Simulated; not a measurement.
The reference is BaTiO3 in the cubic perovskite structure (space group Pm-3m, No. 221; a = 3.935 Å).

The values are results of LDA, no SOC, not measurements.

For the base:

The smallest direct gap is 1.87 eV and the volume per atom is 12.18 Å³.

One thing is altered: cell and atoms relaxed at a pressure of 5 GPa.

Task: How does this affect the smallest direct gap?

Result: The smallest direct gap goes up by 0.01 eV (1.87 eV → 1.88 eV).

Task: Estimate the effect on the volume per atom.

Result: The volume per atom falls by 0.29 Å³, from 12.18 Å³ to 11.89 Å³.

Task: What does the calculation give for the mean gap deformation potential ΔEg/Δln V after the change, with Eg the fundamental gap (indirect, R to Γ) rather than the direct one?

Result: The mean gap deformation potential ΔEg/Δln V comes out as -1.9 eV. The indirect gap goes up from 1.83 eV to 1.87 eV, more than the direct gap does.

Load acts through the strain it causes; cell and atoms are relaxed under it. No phonon test of stability was made. Competing high-pressure phases were not computed. The final runs are not spin-polarised. Many cubic perovskites are stable only at high temperature; tilts and polar distortions were not tested. This is not the structure that BaTiO3 has at room temperature and ambient pressure.
